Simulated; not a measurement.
## Sn: pressure series

Consider Sn in the diamond structure (space group Fd-3m, No. 227; a = 6.6562 Å).

Cell and atoms are relaxed at each pressure.

Method: plane-wave PAW DFT at the PBE level (unnamed code 420 eV), scalar-relativistic without spin-orbit coupling.

Question: Only one of these has a band gap at this level, without spin-orbit coupling. Which?
A. pressure −2 GPa
B. pressure 0.9 GPa
C. pressure 30 GPa
D. pressure 9 GPa

Answer: C, pressure 30 GPa. Computed: pressure 9 GPa: zero; pressure 30 GPa: 0.08 eV; pressure 0.9 GPa: zero; pressure −2 GPa: zero

Load acts through the strain it causes; cell and atoms are relaxed under it. No phonon test of stability was made. Grey tin turns to the denser white tin already near ambient conditions; denser phases were not computed, and the diamond cells at 9 and 30 GPa are hypothetical. Grey tin at ambient pressure is truly a zero-gap semimetal. The gap of 0.08 eV at 30 GPa is not a firm prediction: spin-orbit coupling, left out here, splits the valence band top of Sn by far more than that and raises its upper edge, which can close the gap, while PBE tends to make gaps too small.
